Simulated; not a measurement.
**KMgF3: response to strain**

Start from KMgF3 in the cubic perovskite structure (space group Pm-3m, No. 221; a = 3.9913 Å). Axes: x, y, z lie along the cube axes.

Strains are applied to the cell and any free atomic positions relax; under biaxial strain the out-of-plane vector relaxes too.

Levels (PAW): PBEsol (420 eV, no spin-orbit coupling); r2SCAN (500 eV, without spin-orbit coupling); HSE06 (420 eV, no spin-orbit coupling).

Band gaps by level, all at the geometries relaxed with PBEsol:

| case | PBEsol | r2SCAN | HSE06 |
|---|---|---|---|
| base | 7.12 eV | 8.24 eV | 9.54 eV |
| biaxial strain −2.53 %, plane normal [110], relaxed out of plane | 7.35 eV | 8.49 eV | 9.80 eV |
| biaxial strain −0.95 %, plane normal [111], relaxed out of plane | 7.21 eV | 8.33 eV | 9.64 eV |
| isotropic strain −1.62 % | 7.49 eV | 8.63 eV | 9.95 eV |
| isotropic strain −1.34 % | 7.42 eV | 8.56 eV | 9.88 eV |

Single points use the geometry relaxed with PBEsol. HSE06 gaps are upper bounds (no full band path). Stability against distortions was not tested.
